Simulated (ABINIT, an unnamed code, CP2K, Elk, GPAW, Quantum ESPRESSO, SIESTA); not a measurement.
ZnS (P6_3mc, 4 atoms in the cell) computed with different codes at matched settings

Self-consistent single point, at a second geometry (lattice scaled by 0.98). First geometry:

```xyz
4
Lattice="3.7620 0.0000 0.0000 -1.8810 3.2580 0.0000 0.0000 0.0000 6.1662" Properties=species:S:1:pos:R:3 pbc="T T T"
Zn     0.0000     2.1720     0.0009
Zn     1.8810     1.0860     3.0840
S      0.0000     2.1720     2.3115
S      1.8810     1.0860     5.3946
```

Shared settings, as the unnamed code writes them: kpoints.mp_grid.grid = 5 5 3; scf.occupations.method = fermi_dirac; scf.occupations.width = 0.0037 Ry. Potentials and cutoffs stand in the table.

| code | model | ΔF from the first geometry (meV/atom) | pressure (GPa) | largest force (eV/Å) | gap on the mesh (eV) | cutoff |
|---|---|---|---|---|---|---|
| SIESTA | GGA PBE, numerical atomic orbitals DZP, PseudoDojo PBE standard norm-conserving potentials (rewritten from UPF to PSML) | 52.4 | 11.26 | 0.023 | 3.330 | grid 300 Ry |
| ABINIT | PBE, PAW (JTH v2.0 PBE PAW) | 57.4 | 11.55 | 0.041 | 2.646 | 30 Ha |
| GPAW | PBE, GPAW PAW datasets PBE (gpaw-data 1.0.1) | 58.9 | 11.82 | 0.041 | 2.652 | 800 eV |
| CP2K | PBE, GPW, DZVP-MOLOPT-SR-GTH basis, GTH-PBE potentials (GTH_POTENTIALS) | 62.1 | 12.33 | 0.056 | 2.648 | grid 600 Ry |
| unnamed code | PBE, default PAW files | 57.9 | 11.59 | 0.041 | 2.659 | default |
| Quantum ESPRESSO | PBE, GBRV 1.5 ultrasoft (PBE) pseudopotentials | 58.8 | 11.46 | 0.041 | 2.653 | 50 Ry |
| Elk | PBE, all-electron FP-LAPW, Elk's shipped species files, APW+lo basis with extra local orbitals | 58.8 | – | 0.038 | 2.656 | rgkmax 8 |

Size of the force on each atom (eV/Å): Sizes of forces hide their directions.

| code | Zn1 | Zn2 | S3 | S4 |
|---|---|---|---|---|
| SIESTA | 0.023 | 0.023 | 0.007 | 0.007 |
| ABINIT | 0.041 | 0.041 | 0.041 | 0.041 |
| GPAW | 0.041 | 0.041 | 0.041 | 0.041 |
| CP2K | 0.056 | 0.056 | 0.048 | 0.048 |
| unnamed code | 0.041 | 0.041 | 0.041 | 0.041 |
| Quantum ESPRESSO | 0.041 | 0.041 | 0.041 | 0.041 |
| Elk | 0.038 | 0.038 | 0.038 | 0.038 |

A dash marks a value that a program does not give, or that is left out as unsure.

Gaps are read on the mesh.

The spread over the programs that give each value: ΔF from the first geometry within 9.7 meV/atom; pressure within 1.07 GPa; largest force within 0.033 eV/Å; gap on the mesh within 0.684 eV.

SIESTA and CP2K use small atom-centred bases, whose incompleteness enters pressures, forces and empty levels differently from a plane-wave cutoff. Elk treats all electrons, but the usual bases taken here (sphere radii, linearisation, local orbitals, empty states) were not tested for convergence, so the values are no reference for the others. The unnamed code's pressure is given at a fixed set of plane waves, as the other plane-wave codes print theirs; with its correction for the finite basis it is 11.67 GPa. In the gap, SIESTA (by 0.678) lies more than 0.12 eV from the median of the plane-wave programs.

The starting cell comes from a database of computed structures (which also holds hypothetical and non-ambient phases and stackings), without a prior relaxation at this level. Its lattice was rescaled by a random factor within 2.5 % of one. For this run, on top of that: lattice scaled by 0.98.

Left out of this page: FLEUR (with a known weakness of the program).

Keys are those of the unnamed code.
